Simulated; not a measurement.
## YN: response to strain

The reference is YN in the rock salt structure (space group Fm-3m, No. 225).

```
CELL_PARAMETERS angstrom
      0.00000     2.45292     2.45292
      2.45292     0.00000     2.45292
      2.45292     2.45292     0.00000
ATOMIC_POSITIONS crystal
  N  0.00000 0.00000 0.00000
  Y  0.50000 0.50000 0.50000
```

Cartesian axes are those of the cell as printed.

Strains are applied to the cell and any free atomic positions relax.

Levels (PAW): PBE (420 eV, no SOC); r2SCAN (500 eV, scalar-relativistic without spin-orbit coupling).

The base cell above is that of PBE; each level relaxes its own structures.

Notes on the quantities. energy relative to the base: free energy F.

```tsv
case	energy relative to the base, PBE	energy relative to the base, r2SCAN
isotropic strain −3.72 %	+103 meV/atom	+109 meV/atom
isotropic strain +0.55 %	+2.0 meV/atom	+2.1 meV/atom
isotropic strain +0.86 %	+4.8 meV/atom	+5.0 meV/atom
strain tensor (xx, yy, zz, yz, xz, xy) = (−1.58, +0.49, −0.03, +0.64, +1.53, −0.11) %	+10 meV/atom	+11 meV/atom
strain tensor (xx, yy, zz, yz, xz, xy) = (−1.09, −0.53, +1.04, −0.66, −1.16, +1.78) %	+15 meV/atom	+16 meV/atom
```

The two levels differ by at most about 5.8 meV/atom. They put the cases in the same order.

A case with no gap was solved on a k-mesh chosen for an insulator, which is coarse for it. No phonon test of stability was made. All final runs are without spin polarisation.
